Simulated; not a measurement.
Take LiNbO₃ (space group R-3c, No. 167; a = 5.223 Å, c = 13.795 Å (hexagonal axes)) as the base.

(Cell as relaxed with PBE.)

Levels (PAW): PBE (420 eV, no spin-orbit coupling); r2SCAN (500 eV, scalar-relativistic without spin-orbit coupling).

Each level relaxes its own structure.

| quantity | PBE | r2SCAN |
|---|---|---|
| volume per atom | 10.86 Å³ | … |
| lattice parameter a | 5.223 Å | … |
| lattice parameter c | 13.795 Å | … |
| band gap | 2.50 eV | … |
| gap character | indirect, Γ–S₀ (43 % along) → F | … |

What does r2SCAN give?


- volume per atom, r2SCAN: 10.62 Å³
- lattice parameter a, r2SCAN: 5.185 Å
- lattice parameter c, r2SCAN: 13.689 Å
- band gap, r2SCAN: 2.97 eV
- gap character, r2SCAN: indirect, Γ–S₀ (43 % along) → F

PBE's volume per atom lies 0.24 Å³ above r2SCAN's (2.3 %); PBE's lattice parameter a lies 0.038 Å above r2SCAN's (0.7 %); PBE's lattice parameter c lies 0.106 Å above r2SCAN's (0.8 %); PBE's band gap lies 0.47 eV below r2SCAN's; the two agree on the gap character. Neither level is exact; r2SCAN is the comparison here, not a measurement.

Semilocal Kohn–Sham gaps tend to fall short of experiment. Whether these cells are dynamically stable was not tested.
